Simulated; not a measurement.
# PBE against r2SCAN: Mo, pressure 1.8 GPa

Base system: Mo in the bcc (W type) structure (space group Im-3m, No. 229; a = 3.161 Å).

(Cell as relaxed with PBE.)

Levels (PAW, earlier PAW set): PBE (420 eV, without spin-orbit coupling); r2SCAN (500 eV, no spin-orbit coupling).

Each level relaxes its own structure.

```csv
base,PBE,r2SCAN
volume per atom,15.79 Å³,15.64 Å³
lattice parameter a,3.161 Å,3.151 Å
band gap,zero,zero
```

Modification: a hydrostatic pressure of 1.8 GPa.

```
quantity                           PBE      r2SCAN
-----------------------------  -------  ----------
shortest interatomic distance  2.731 Å  (withheld)
band gap                          zero  (withheld)
```

**Question.** What does r2SCAN give?

**Answer.** 
- shortest interatomic distance, r2SCAN: 2.723 Å
- band gap, r2SCAN: zero

PBE's shortest interatomic distance lies 0.008 Å above r2SCAN's (0.3 %); the two agree on the band gap. Neither level is exact; r2SCAN is the comparison here, not a measurement.

Load acts through the strain it causes; cell and atoms are relaxed under it. No phonon test of stability was made. The final runs are not spin-polarised.
